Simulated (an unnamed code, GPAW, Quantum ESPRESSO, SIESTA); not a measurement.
# Code comparison for LiCuAuO2 (Cm, 5 atoms in the cell)

Self-consistent single point.

```
LiCuAuO2
1.0
    2.83519    -1.65589     0.00000
    2.83519     1.65589     0.00000
   -2.03778     0.00000     7.28757
Li Cu Au O
1 1 1 2
Direct
  0.57419   0.57419   0.75128
  0.46189   0.46189   0.36133
  0.01625   0.01625   0.05170
  0.91951   0.91951   0.77852
  0.12192   0.12192   0.34883
```

Shared settings, as the unnamed code writes them: kpoints.mp_grid.grid = 9 9 4; scf.occupations.method = gaussian; scf.occupations.width = 0.1 eV. Potentials and cutoffs stand in the table.

```tsv
code	model	pressure (GPa)	largest force (eV/Å)	cutoff
GPAW	LDA (Perdew-Wang 92)+U, GPAW PAW datasets LDA (gpaw-data 1.0.1)	–	0.548	950 eV
Quantum ESPRESSO	LDA (PZ)+U, GBRV 1.5 ultrasoft (LDA) pseudopotentials	-8.74	0.833	50 Ry
SIESTA	LDA PW92+U, numerical atomic orbitals DZP, PseudoDojo LDA standard norm-conserving potentials (rewritten from UPF to PSML)	-6.90	0.409	grid 300 Ry
unnamed code	LDA (PW92)+U, PAW files made with PBE	-9.47	1.012	default
```

Size of the force on each atom (eV/Å): Sizes of forces hide their directions.

| code | Li1 | Cu2 | Au3 | O4 | O5 |
|---|---|---|---|---|---|
| GPAW | 0.028 | 0.239 | 0.138 | 0.548 | 0.482 |
| Quantum ESPRESSO | 0.079 | 0.266 | 0.020 | 0.833 | 0.626 |
| SIESTA | 0.063 | 0.284 | 0.351 | 0.279 | 0.409 |
| unnamed code | 0.053 | 0.298 | 0.068 | 1.012 | 0.698 |

Hubbard term: U Cu-3d 2 eV in all four programs; ortho-atomic projectors in the unnamed code and Quantum ESPRESSO, the programs' own projectors in GPAW and SIESTA.

A dash marks a value that a program does not give, or that is left out as unsure.

On all four runs: spin-orbit coupling is off. Spin polarisation is off; with an odd number of electrons in the cell that forces a metal, and a magnetic state may lie lower. The U value is a test value, and with U on an open shell several self-consistent states can exist.

The spread over the programs that give each value: pressure within 2.57 GPa; largest force within 0.603 eV/Å.

SIESTA uses small atom-centred bases, whose incompleteness enters pressures, forces and empty levels differently from a plane-wave cutoff. The unnamed code's pressure is given at a fixed set of plane waves, as the other plane-wave codes print theirs; with its correction for the finite basis it is -9.11 GPa (the shift of 0.35 GPa shows how far the cutoff is from converged). The pressure of GPAW is left out: its cutoff lies under the one at which its stress was checked. The same LDA comes in different parametrisations, which differ slightly. The same U can act on different projectors from program to program, which moves gaps, moments, forces and pressures. In the pressure, SIESTA (by 2.20) lies more than 1 GPa from the median of the plane-wave programs.

The starting cell comes from a database of computed structures (which also holds hypothetical and non-ambient phases and stackings), without a prior relaxation at this level.

Keys are those of the unnamed code.
